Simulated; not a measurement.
A bare Mg wire along [11-20], 19 atoms a period, stretched and compressed along its axis from its relaxed period of 3.080 Å, atoms relaxed at each length.

All values below come from PBE (plane waves to 420 eV, PAW). Mesh 1×1×20. No spin polarisation. Periodic along z alone, with about 11 Å of vacuum beside it. An idealised model, cut from the bulk lattice. It keeps the symmetry and period of its start, so it need not be a minimum against all distortions. Buckling under compression is shut out by symmetry and the short period. Energies are free energies at a Fermi–Dirac width of 0.05 eV, from the unstrained cell.

```
strain (%)  energy (meV a period)  axial force (nN)
----------  ---------------------  ----------------
-3.0                            ?                 ?
-1.5                          +23             -1.66
0.0                             0              0.00
+1.5                          +23             +1.51
+3.0                          +83             +2.62
+6.0                            ?                 ?
```

Problem. Fill in the missing entries.

Solution. 
- -3.0, energy (meV a period): +98
- -3.0, axial force (nN): -3.67
- +6.0, energy (meV a period): +283
- +6.0, axial force (nN): +4.16
